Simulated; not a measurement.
The parent structure is In2HgTe4 (space group I-4, No. 82; a = 6.2314 Å, c = 12.4046 Å). Axes: x, y, z lie along a, b, c of the conventional cell.

Structures relaxed with plane-wave PAW DFT at the PBEsol level (unnamed code 420 eV), without spin-orbit coupling.

Base:

Simulated powder pattern, Co Kα, λ = 1.79026 Å (kinematic, ideal powder, no thermal factors, no anomalous dispersion; the 14 strongest lines at most, above 2 %, up to 2θ = 90°):

```tsv
2θ (°)	I/Imax (%)	hkl
23.44	6.5	(110)
28.86	100	(112)
30.12	7.3	(103)
37.51	10.0	(202)
38.44	12	(211)
41.34	7.2	(114)
47.95	23	(220)
48.06	46	(204)
56.93	26	(312)
57.14	13	(116)
70.14	6.5	(400)
77.74	10	(136)
89.54	13	(244)
89.81	6.5	(228)
```

Now apply this change: uniaxial strain ε_xx = +1.50 %, all other strain components held at zero, atoms relaxed at fixed cell.

### Question
Where do the lines fall after the change?

### Answer

Simulated powder pattern, Co Kα, λ = 1.79026 Å (kinematic, ideal powder, no thermal factors, no anomalous dispersion; the 14 strongest lines at most, above 2 %, up to 2θ = 90°):

| 2θ (°) | I/Imax (%) | hkl |
|---|---|---|
| 23.27 | 6.7 | (110) |
| 28.72 | 100 | (112) |
| 37.99 | 6.0 | (211) |
| 38.33 | 5.8 | (1 -2 1) |
| 41.23 | 6.9 | (1 -1 4) |
| 47.57 | 24 | (220) |
| 47.69 | 24 | (204) |
| 48.06 | 23 | (024) |
| 56.18 | 14 | (312) |
| 56.85 | 13 | (1 -3 2) |
| 57.06 | 13 | (1 -1 6) |
| 88.43 | 6.9 | (424) |
| 89.27 | 6.7 | (244) |
| 89.53 | 6.7 | (228) |

The indices refer to the base's conventional cell; one index is shown for lines that coincide. The space group is now C2 (No. 5).

Stability against distortions was not tested.
